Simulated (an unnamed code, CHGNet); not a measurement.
For α-quartz-type GeO2 (metastable phase), the machine-learned potential CHGNet-r²SCAN (trained on r²SCAN data) gives:

| Item | Result |
|---|---|
| equilibrium lattice constant a | 4.945 Å |
| c axis length | 5.676 Å |

What does r²SCAN+rVV10 (unnamed code, plane waves, PAW) give for the same quantities?


- lattice constant a: 4.924 Å (drops by 0.4 %)
- lattice parameter c: 5.649 Å (drops by 0.5 %)

For comparison: lattice constant a 4.987 Å (measured, temperature not stated, not corrected to a static lattice; as tabulated in Saito and Ono (2011), arXiv:1008.4998); lattice parameter c 5.652 Å (measured, temperature not stated, not corrected to a static lattice; as tabulated in Saito and Ono (2011), arXiv:1008.4998).

Changes are worked out from the printed values.

Unless a cell is named, each level is at its own relaxed cell (CHGNet-r²SCAN 13.36, r²SCAN+rVV10 13.18 Å³/atom).

The unnamed code's density-functional and Hartree–Fock values are scalar-relativistic unless marked +SOC, with PAW data made under PBE.
